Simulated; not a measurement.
# BN: response to strain

Consider BN in the wurtzite structure (space group P6_3mc, No. 186; a = 2.5410 Å, c = 4.2033 Å). Axes: x lies along a and z along c of the hexagonal cell.

Strains are applied to the cell and any free atomic positions relax; under biaxial strain the out-of-plane vector relaxes too.

Computed with PBEsol, PAW, 420 eV (spin-orbit coupling left out).

| biaxial strain, plane normal [001], relaxed out of plane (%) | out-of-plane strain (%) |
|---|---|
| 0 | 0.00 |
| 0.6 | -0.07 |
| 1.2 | ? |
| 1.8 | -0.21 |
| 2.4 | -0.28 |
| 3 | -0.34 |

Question: Fit ε⊥ = −νε + γε² (strains in %) to the rows shown and predict the withheld row.

Answer: Least squares on the printed values gives ν = 0.12 (the biaxial Poisson response) and γ = 0.003 (largest residual 0.00 %). The curvature is so small that the rounding of the rows leaves γ uncertain by about its own size, while ν and the prediction hardly suffer. The fit predicts -0.14 %, and the run gives -0.14 %, in agreement.

Whether these cells are dynamically stable was not tested.
